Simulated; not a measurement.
Response to strain in Cs2SnI6

Take Cs$_{2}$SnI$_{6}$ (space group Fm-3m, No. 225; a = 11.550 Å) as the base.

Strains are applied to the cell and any free atomic positions relax.

All numbers come from PBEsol (plane waves to 420 eV, PAW, no spin-orbit coupling).

Computed cases, in order: isotropic strain −1.95 %; isotropic strain −0.24 %; the unstrained base; isotropic strain +5.47 %.

### Question
Between which two neighbouring cases does the band gap open or close?

### Answer
Between the unstrained base (zero) and isotropic strain +5.47 % (0.44 eV). The whole series: isotropic strain −1.95 %: zero; isotropic strain −0.24 %: zero; the unstrained base: zero; isotropic strain +5.47 %: 0.44 eV.

Spin-orbit coupling, missing from the scalar runs, can matter with I. Stability against distortions was not tested. The final runs are not spin-polarised. The zero or small gap of Cs2SnI6 can change with the level of theory.

The program is a code for electronic structure.
